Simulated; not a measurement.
Take ZrN in the rock salt structure (space group Fm-3m, No. 225; a = 4.5864 Å; relaxed with 0.1 eV smearing) as the base. Axes: x, y, z lie along the cube axes.

Level of theory: r2SCAN, no SOC.

Before the change:

The shortest interatomic distance is 2.293 Å.

It is then changed as follows: tensile biaxial strain of 3.33 % in the plane normal to [001], as in epitaxy on a mismatched substrate; the out-of-plane cell vector and the atoms relax.

Q: How does this affect the energy relative to the base?

A: The energy goes up by 45 meV/atom.

Q: How does this affect the in-plane stress?

A: The mean in-plane stress (compression positive) amounts to -16.6 GPa.

Q: What does the calculation give for the out-of-plane strain after the change?

A: The out-of-plane strain comes out as -1.34 %.

Q: What does the calculation give for the shortest interatomic distance after the change?

A: The shortest interatomic distance falls by 0.031 Å (2.293 Å → 2.262 Å).

Whether these cells are dynamically stable was not tested. The final runs are not spin-polarised. An odd electron count without spin: ZrN.
